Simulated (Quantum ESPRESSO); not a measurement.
Quantum ESPRESSO 7.5, DFT, PBE, plane waves, SSSP 1.1.2 efficiency PBE: diamond-structure Ge, 2 atoms. Basis and mesh were picked for this test and aren't claimed converged.

```fortran
&CONTROL
  calculation = 'scf'
  pseudo_dir = './pseudo'
  outdir = './out'
  tprnfor = .true.
  tstress = .false.
/
&SYSTEM
  ibrav = 0
  nat = 2
  ntyp = 1
  ecutwfc = 45
  ecutrho = 360
  occupations = 'smearing'
  smearing = 'gaussian'
  degauss = 0.005
/
&ELECTRONS
  conv_thr = 2e-09
/
ATOMIC_SPECIES
Ge 72.6300 ge_pbe_v1.4.uspp.F.UPF
CELL_PARAMETERS angstrom
  0.000000000000   2.829000000000   2.829000000000
  2.829000000000   0.000000000000   2.829000000000
  2.829000000000   2.829000000000   0.000000000000
ATOMIC_POSITIONS crystal
Ge   0.000000000000   0.000000000000   0.000000000000
Ge   0.250000000000   0.250000000000   0.250000000000
K_POINTS automatic
10 10 10 0 0 0
```

```bash
OMP_NUM_THREADS=1 mpirun -np 48 pw.x -nk 48 -in pw.in
```

The program reports k-points computed: 47, bands: 18, electrons: 28, G-vectors of the density: 35149, FFT grid: 48×48×48, symmetry operations: 48.

Machine: one whole node, AMD EPYC (Zen 5), 96 cores on 1 socket, no SMT, 12 L3 cache groups; 94 cores' worth of CPU time may be used.

On 48 ranks this takes 2.1 s. Wall times, medians of two to five repeats, each run alone on the node (launch to exit). Unless noted, each process is bound to its own block of adjacent cores. The times hold for this build (conda-forge: Open MPI 5.0, OpenMP, OpenBLAS 0.3.34 (pthreads), FFTW, ScaLAPACK, ELPA). Scratch files lie in a memory file system.

Task: Speed this job up; the result has to stay within 1.0 meV/atom in energy. Keep to 48 cores.

Result: This is not unique; one that fits is going from -nk 48 to -nk 6, one of the fastest among the values tried that keep the result.

```diff
-OMP_NUM_THREADS=1 mpirun -np 48 pw.x -nk 48 -in pw.in
+OMP_NUM_THREADS=1 mpirun -np 48 pw.x -nk 6 -in pw.in
```

Time: 2.1 s to 1.4 s (1.5× as fast). The largest move is in potentials (v_of_rho, newd, PAW_pot): 0.37 s to 0.030 s. These two results differ by: energy equal as printed. Others tried: -nk 8 (1.4 s); -nk 12 (1.5 s); -nk 16 (1.5 s); -nk 4 (1.5 s); -nk left out (the program takes 3) (1.6 s); -nk 24 (1.7 s); -nk 3 (1.7 s); -nk 2 (1.9 s); -nk 1 (2.7 s). Launch, exit and the like take 0.62 s of the 1.4 s.
